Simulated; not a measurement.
The reference is MoS$_{2}$ in the 3R-MoS2 type structure (space group R3m, No. 160; layered, stacked along the Cartesian z axis).

```yaml
crystal:
  lattice:
    - [1.57661, 0.91026, 5.99789]
    - [-1.57661, 0.91026, 5.99789]
    - [0.00000, -1.82051, 5.99789]
  atoms:
    - { symbol: Mo, position: [0.00002, 0.00002, 0.00002] }
    - { symbol: S, position: [0.75353, 0.75353, 0.75353] }
    - { symbol: S, position: [0.57975, 0.57975, 0.57975] }
```

Cartesian axes are those of the cell as printed.

All numbers come from PBE-D3(BJ) (plane waves to 420 eV, PAW, scalar-relativistic without spin-orbit coupling), earlier PAW set.

It is then changed as follows: uniaxial strain ε_yy = +5.69 %, all other strain components held at zero; the atoms relax in the strained cell.

Problem. Predict the stress tensor and what it implies for the stiffness.

Solution. Stress of the strained cell less that of the base (GPa, compression positive):
```
  -2.85    0.00    0.00
   0.00  -11.08    0.23
   0.00    0.23   -0.72
```

Then −Δσ_ii/ε with ε = 0.0569 gives secant stiffness values (nonlinear terms included at this strain): C22 ≈ 195 GPa, C12 ≈ 50 GPa and C23 ≈ 13 GPa.

As a check, the harmonic strain energy −½ V₀ Δσ:ε is 34 meV/atom; the computed energy rise is 36 meV/atom.

Stability against distortions was not tested.

The program is a first-principles code.
